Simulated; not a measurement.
Spinel ZnAl2O4, treated with B3LYP (VWN-RPA form) (PAW).

Numerical settings: plane-wave cutoff 460 eV, 6×6×6 k mesh, Fermi–Dirac smearing 0.01 eV, scalar-relativistic PAW data made under PBE.

Cell (measured lattice):

```cif
data_Al4O8Zn2
_chemical_formula_sum 'Al4 Zn2 O8'
_space_group_name_H-M_alt 'P 1'
_space_group_IT_number 1
_cell_length_a 5.71929
_cell_length_b 5.71929
_cell_length_c 5.71929
_cell_angle_alpha 60.000
_cell_angle_beta 60.000
_cell_angle_gamma 60.000
loop_
_space_group_symop_operation_xyz
  'x, y, z'
loop_
_atom_site_label
_atom_site_type_symbol
_atom_site_fract_x
_atom_site_fract_y
_atom_site_fract_z
_atom_site_occupancy
Al1 Al 0.62500 0.12500 0.62500 1
Al2 Al 0.12500 0.62500 0.62500 1
Al3 Al 0.62500 0.62500 0.12500 1
Al4 Al 0.62500 0.62500 0.62500 1
Zn1 Zn 0.00000 0.00000 0.00000 1
Zn2 Zn 0.25000 0.25000 0.25000 1
O1 O 0.38946 0.83162 0.38946 1
O2 O 0.41838 0.86054 0.86054 1
O3 O 0.38946 0.38946 0.83162 1
O4 O 0.86054 0.41838 0.86054 1
O5 O 0.38946 0.38946 0.38946 1
O6 O 0.86054 0.86054 0.86054 1
O7 O 0.83162 0.38946 0.38946 1
O8 O 0.86054 0.86054 0.41838 1
```

**Question.** Predict the band gap.

**Answer.** 
- band gap = 6.35 eV (direct)

Note: cell and atoms aren't relaxed at this level (pressure 3.7 GPa).

Static lattice: no zero-point or thermal effects.

The program is a quantum-chemistry and plane-wave code.
